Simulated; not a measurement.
MgO under load (space group I4/mmm), r2SCAN, rigid bands. Condition of this run: uniaxial stress along [001] of -9 GPa (compression positive) (the target of the relaxation). Band gap 5.26 eV, N_c = 5.44e18 cm⁻³ and N_v = 6.40e19 cm⁻³ at 300 K, conductivity masses along z (a = (0.00, 2.09, 2.21) Å; b = (2.09, 0.00, 2.21) Å; c = (2.09, 2.09, 0.00) Å) of 0.335 mₑ (electrons) and 1.14 mₑ (holes). Take k_BT = 0.02585 eV.

Task: What thermal injection velocity √(2k_BT/πm) limits a ballistic channel along the direction named?

Result: 9.30e6 cm/s for electrons and 5.04e6 cm/s for holes, a ratio of √(m_h/m_e) = 1.84, for dilute carriers.

Task: A film of it is 8 nm thick, with its normal along the direction named. Estimate the confinement energies in an infinite well.

Result: ħ²π²/(2m t²) = 0.376 eV·nm²/(m/mₑ × t²) gives 17.5 meV for electrons and 5.15 meV for holes, so the gap would widen to about 5.28 eV. Finite barriers and nonparabolic bands lower this, and with several valleys or bands the heaviest mass along the normal sets the lowest level, not this average.

Task: Find the intrinsic carrier density and the intrinsic Fermi level.

Result: n_i = √(N_c N_v) exp(−E_g/2k_BT) = 1.87e19 × exp(−101.73) = 1.2e-25 cm⁻³. The level lies (k_BT/2) ln(N_v/N_c) = 32 meV from mid-gap (positive towards the conduction band). Each 0.1 eV added to the gap lowers n_i by a factor of 6.9.

Rigid bands with the computed gap; masses take one relaxation time for all states. Spin-orbit coupling is left out. Geometry: cell and atoms relaxed with PBEsol.
